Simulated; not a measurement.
Results of dielectric-dependent PBEsol hybrid (plane waves, PAW) for MgSe (P6₃mc, No. 186, 4 atoms in the cell; start mp-1018040; a measured phase of this formula has another space group).

Numerical settings: plane-wave cutoff 460 eV, 9×9×4 k mesh (along the axes of the cell as run), Fermi–Dirac smearing 0.01 eV, scalar-relativistic PAW data made under PBE.

Cell (relaxed with PBEsol):

```xyz
4
Lattice="4.2193 0.0000 0.0000 -2.1097 3.6541 0.0000 0.0000 0.0000 6.7846" Properties=species:S:1:pos:R:3 pbc="T T T"
Mg     2.1097     1.2180     3.3764
Mg     0.0000     2.4360     6.7687
Se     2.1097     1.2180     5.9524
Se     0.0000     2.4360     2.5601
```

Question: What does this level give for the band gap?

Answer: 
band gap: 3.90 eV (on the SCF k mesh)

Note: cell and atoms aren't relaxed at this level (pressure -0.5 GPa).

Spin–orbit coupling is not included.

A start named mp-… is a Materials Project structure, which need not be a measured phase.
